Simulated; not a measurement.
Consider Ti3Al (space group P6_3/mmc, No. 194; a = 5.756 Å, c = 4.655 Å). Axes: x lies along a and z along c of the hexagonal cell.

(Cell as relaxed with PBE.)

Levels (PAW): PBE (420 eV, spin-orbit coupling left out); r2SCAN (500 eV, no spin-orbit coupling).

Each level relaxes its own structure.

| base | PBE | r2SCAN |
|---|---|---|
| volume per atom | 16.69 Å³ | 16.56 Å³ |
| lattice parameter a | 5.756 Å | 5.747 Å |
| band gap | zero | zero |

Perturbation: strain tensor (xx, yy, zz, yz, xz, xy) = (+0.03, +0.55, −0.98, −0.90, −0.57, −0.58) %; the atoms relax in the strained cell.

| quantity | PBE | r2SCAN |
|---|---|---|
| shortest interatomic distance | 2.814 Å | … |
| pressure (mean of the normal stresses, compression positive) | 0.6 GPa | … |
| largest internal atomic displacement | 0.024 Å | … |

What does r2SCAN give?


- shortest interatomic distance, r2SCAN: 2.801 Å
- pressure (mean of the normal stresses, compression positive), r2SCAN: 0.6 GPa
- largest internal atomic displacement, r2SCAN: 0.024 Å

PBE's shortest interatomic distance lies 0.013 Å above r2SCAN's (0.5 %); the two agree on the pressure and largest internal atomic displacement. Neither level is exact; r2SCAN is the comparison here, not a measurement.

Stability against distortions was not tested. The final runs are not spin-polarised.
